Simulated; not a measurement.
**Short convergence ladders for a (100) slab of ZnF2 (cut from a parent of space group no. 136; 12 atoms in the cell)**

```
CELL_PARAMETERS angstrom
      4.67650     0.00000     0.00000
      0.00000     3.11435     0.00000
      0.00000     0.00000    22.85719
ATOMIC_POSITIONS crystal
  Zn 0.00000 0.00000 0.44885
  Zn 0.50000 0.50000 0.34655
  F  0.30300 0.00000 0.30625
  F  0.19700 0.50000 0.40854
  F  0.80300 0.50000 0.48916
  F  0.69700 0.00000 0.38686
  Zn 0.00000 0.00000 0.65345
  Zn 0.50000 0.50000 0.55115
  F  0.30300 0.00000 0.51084
  F  0.19700 0.50000 0.61314
  F  0.80300 0.50000 0.69375
  F  0.69700 0.00000 0.59145
```

Base method: PBE (plane waves, PAW).

Base settings: basis.ecutwfc = 420 eV; kpoints.mp_grid.grid = 3 5 1; hamiltonian.xc = pbe; hamiltonian.pseudopotentials = {kind: paw} (the program's default PAW files); scf.occupations.method = fermi_dirac; scf.occupations.width = 0.01 eV.

The count of work is k-points × plane waves × bands × iterations; it is no time. Core times come from one kind of shared machine, to one figure; runs under 30 s give none.

**The k-point mesh**

Only quantities that move along the ladder and can be compared are tabulated.

| kpoints.mp_grid.grid | free energy less the last step's (meV/atom) | largest difference of a force vector from the last step's (eV/Å) | gap on the mesh (eV) | count of work / last | core time / last (rough) |
|---|---|---|---|---|---|
| 2 2 1 | 32.47 | 0.071 | 3.596 | 0.059 | – |
| 2 3 1 | 2.92 | 0.006 | 3.624 | 0.052 | – |
| 3 4 1 | 0.23 | 0.001 | 3.627 | 0.078 | – |
| 3 5 1 | 0.12 | 0.000 | 3.628 | 0.078 | – |
| 4 6 1 | 0.01 | 0.000 | 3.628 | 0.16 | – |
| 5 7 1 | -0.01 | 0.000 | 3.628 | 0.16 | – |
| 5 8 1 | 0.01 | 0.000 | 3.628 | 0.19 | – |
| 6 9 1 | 0.00 | 0.000 | 3.628 | 0.26 | 0.3 |
| 7 11 1 | 0.01 | 0.000 | 3.628 | 0.31 | 0.4 |
| 8 12 1 | -0.01 | 0.000 | 3.628 | 0.45 | 0.4 |
| 10 14 1 | 0.00 | 0.000 | 3.628 | 0.62 | 0.4 |
| 11 17 1 | 0.01 | 0.000 | 3.628 | 0.70 | 0.7 |
| 13 20 1 | 0.00 | 0.000 | 3.628 | 1.0 | 1 |

Coarsest kpoints.mp_grid.grid that holds the forces within 0.02 eV/Å of the last step, with all finer ones: 2 3 1, at 0.052 of the last step's count of work; the step before is off by 0.071 eV/Å.

Coarsest kpoints.mp_grid.grid that holds the free energy within 0.5 meV/atom of the last step, with all finer ones: 3 4 1, at 0.078 of the last step's count of work; the step before is off by 2.9 meV/atom.

**The depth of the slab**

On the (100) slab of ZnF2 (cut from a parent of space group no. 136; 6 atoms in the cell), and deeper slabs.

The mesh stays at the base's, so the ladder's end is converged at best in this setting alone.

Only quantities that move along the ladder and can be compared are tabulated.

```tsv
atoms	gap on the mesh (eV)	count of work / last	core time / last (rough)
6	3.666	0.064	–
12	3.628	0.16	–
18	3.600	0.33	–
24	3.582	0.52	0.5
30	3.571	0.74	0.7
36	3.563	1.0	1
```

Smallest size that holds the gap on the mesh within 0.05 eV of the last step, with all finer ones: 18, at 0.33 of the last step's count of work; the step before is off by 0.065 eV.

On the base run: the starting cell has typed, rounded lattice constants, without a prior relaxation at this level. The slab is cut from that crystal, and its faces are unrelaxed. Its lattice was rescaled by up to half a per cent. Spin polarisation is off, though cut faces can carry moments; a gap of a slab can lie between surface states. In the base run, forces exceed 1 eV/Å.

Keys are those of the program.
